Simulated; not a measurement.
Consider the following.

```yaml
crystal:
  lattice:
    - [0.02834, 2.70801, 2.64186]
    - [2.70801, 0.02834, 2.64186]
    - [2.73635, 2.73635, 0.00000]
  atoms:
    - { symbol: Zn, position: [0.00191, 0.00191, 0.99809] }
    - { symbol: S, position: [0.24809, 0.24809, 0.25191] }
```

All values below come from PBEsol with spin-orbit coupling, rigid bands (plane waves, PAW). Condition of this run: uniaxial stress along [110] of -2 GPa (compression positive) (the target of the relaxation). How the cell was made: cell and atoms relaxed with PBEsol, then loaded as said.

Predict the hole conductivity mass (n e² τ/σ) at 300 K, by direction if it differs.

0.78 (x), 0.78 (y), 0.74 (z) mₑ, from the diagonal of σ along the Cartesian axes. The stress also gives σ a large negative xy term, so holes are much heavier along [110] than along [1-10].

Predict the electron conductivity mass (n e² τ/σ) at 300 K, by direction if it differs.

0.177 mₑ along x, y and z; slightly lighter along [110] than along [1-10], since σ has a small positive xy term.

And the band gap?

1.98 eV at this level; semilocal functionals usually fall short of the measured gap.

Rigid bands, one relaxation time for all states, no polarons.
